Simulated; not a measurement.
```yaml
crystal:
  lattice:
    - [0.00036, 5.10292, 5.10319]
    - [5.10355, 0.00000, 5.10355]
    - [5.10319, 5.10292, 0.00036]
  atoms:
    - { symbol: Be, position: [0.00447, 0.00352, 0.98848] }
    - { symbol: Be, position: [0.00716, 0.99284, 0.50716] }
    - { symbol: Be, position: [0.00447, 0.50352, 0.98848] }
    - { symbol: Be, position: [0.00716, 0.49284, 0.50716] }
    - { symbol: Be, position: [0.49971, 0.00029, 0.99971] }
    - { symbol: Be, position: [0.48848, 0.00352, 0.50447] }
    - { symbol: Be, position: [0.49971, 0.50029, 0.99971] }
    - { symbol: Be, position: [0.48848, 0.50352, 0.50447] }
    - { symbol: Se, position: [0.12497, 0.12504, 0.12494] }
    - { symbol: S, position: [0.12508, 0.12492, 0.62508] }
    - { symbol: Se, position: [0.12497, 0.62504, 0.12494] }
    - { symbol: S, position: [0.12508, 0.62492, 0.62508] }
    - { symbol: Se, position: [0.62519, 0.12481, 0.12519] }
    - { symbol: Se, position: [0.62494, 0.12504, 0.62497] }
    - { symbol: Se, position: [0.62519, 0.62481, 0.12519] }
    - { symbol: Se, position: [0.62494, 0.62504, 0.62497] }
```

The mixing enthalpy is taken against the end members in the zinc blende type, relaxed in the same cell and mesh.

Computed with PBE (plane waves to 420 eV, PAW). Spin–orbit coupling is left out; PBE gaps are too small against experiment. Its k-point mesh 4×4×4, Fermi–Dirac width 0.01 eV.

### Question
Give the composition and order of this alloy cell, and its volume, bond lengths, mixing enthalpy and gap.

### Answer
A 16-atom cell of Be(S,Se) started in the zinc blende structure, site fractions S 0.250, Se 0.750, short-range order -0.11 among the nearest mixed sites (0 is random, a negative value favours unlike neighbours), space group Amm2 at the end, an ordered arrangement that its symmetry holds.
| Property | Value |
|---|---|
| volume per atom | 16.61 Å³ |
| Be–Se bonds (within 1.22 times the sum of covalent radii) | 2.229 Å on average, from 2.208 to 2.253 (24) |
| Be–S bonds (within 1.22 times the sum of covalent radii) | 2.155 Å on average, from 2.141 to 2.169 (8) |
| mixing enthalpy per site of the mixed sublattice | 26 meV |
| departure of the mean lattice parameter from Vegard's line | under 0.15 %, inside the noise of the relaxations |
| PBE gap over the mesh and listed points off it | 2.51 eV |
